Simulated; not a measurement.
Consider C in the diamond structure (space group Fd-3m, No. 227; a = 3.5716 Å). Axes: x, y, z lie along the cube axes.

Method: PBE, PAW, cutoff 420 eV, no spin-orbit coupling.

For the base:

- Pressure: 0.00 GPa
- Shortest interatomic distance: 1.547 Å
- Valence-band top at Γ: 0.00, 0.00, 0.00 eV

One thing is altered: biaxial strain −0.83 %, plane normal [111], relaxed out of plane (Cartesian); in-plane vectors clamped, the third vector and the atoms free.

**Question.** Estimate the effect on the pressure.

**Answer.** The pressure (mean of the normal stresses, compression positive) goes from zero to 7.08 GPa.

**Question.** Predict the new shortest interatomic distance.

**Answer.** The shortest interatomic distance falls by 0.011 Å, from 1.547 Å to 1.536 Å.

**Question.** What does the calculation give for the valence-band top at Γ after the change?

**Answer.** The valence-band top at Γ (three highest levels, from the VBM) goes from 0.00, 0.00, 0.00 eV to 0.00, 0.00, -0.03 eV.

**Question.** How does this affect the ratio −ε⊥/ε∥?

**Answer.** The ratio −ε⊥/ε∥ comes out as 0.11.

The levels and masses belong to the bands next to the band gap. Whether these cells are dynamically stable was not tested.
